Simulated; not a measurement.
Consider the following.

```
Cu3N
1.0
    3.66147     0.00000     0.00000
    0.00000     5.17811     0.00000
    0.00000     2.58905     2.78335
N Cu
1 3
Direct
  0.00000   0.00000   0.00000
  0.00000   0.00000   0.50000
  0.50000   0.00000   0.00000
  0.00000   0.50000   0.50000
```

This is cubic Cu3N compressed biaxially in one plane, with the cell relaxed along the plane's normal. No spin polarisation.

Calculations: r2SCAN, no spin-orbit coupling. k-mesh 9×9×9 (Γ-centred); smearing 0.05 eV (Fermi–Dirac).

Problem. Predict the pressure, band gap and space group.

Solution. 
- Pressure = 4.3 GPa (the mean of an uneven stress: compressive in the plane, near zero along its normal)
- Band gap = zero
- Space group = Cmmm (No. 65)

No symmetry-breaking start was tried, so stability is untested. Cells without starting moments had no spin polarisation. Gaps this small are within the error of the level of theory; whether a gap is open can change with it.
